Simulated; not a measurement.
Na2S, pressure series

Start from Na₂S in the anti-fluorite structure (space group Fm-3m, No. 225; a = 6.501 Å).

Cell and atoms are relaxed at each pressure.

Computed with an electronic-structure code, PBEsol, PAW, cutoff 420 eV, no SOC.

```tsv
change	band gap	lattice parameter a	electron mass
base	2.43 eV	6.501 Å	0.28 mₑ (at Γ)
pressure −2 GPa	2.18 eV	6.679 Å	0.28 mₑ (at Γ)
pressure −1 GPa	2.31 eV	6.580 Å	0.28 mₑ (at Γ)
pressure 0.3 GPa	2.46 eV	___	0.28 mₑ (at Γ)
pressure 0.7 GPa	2.50 eV	6.453 Å	0.28 mₑ (at Γ)
pressure 1.5 GPa	2.58 eV	___	0.28 mₑ (at Γ)
pressure 3 GPa	2.71 eV	6.320 Å	0.28 mₑ (at Γ)
pressure 5 GPa	2.87 eV	6.229 Å	0.28 mₑ (at Γ)
pressure 10 GPa	3.20 eV	6.055 Å	0.29 mₑ (at Γ)
```

Fill in the withheld entries from the trend.


- pressure 0.3 GPa, lattice parameter a: 6.480 Å
- pressure 1.5 GPa, lattice parameter a: 6.402 Å

Load acts through the strain it causes; cell and atoms are relaxed under it. Masses are band curvatures over ±0.01 Å⁻¹ around the edge. Stability against distortions was not tested. Competing high-pressure phases were not computed.
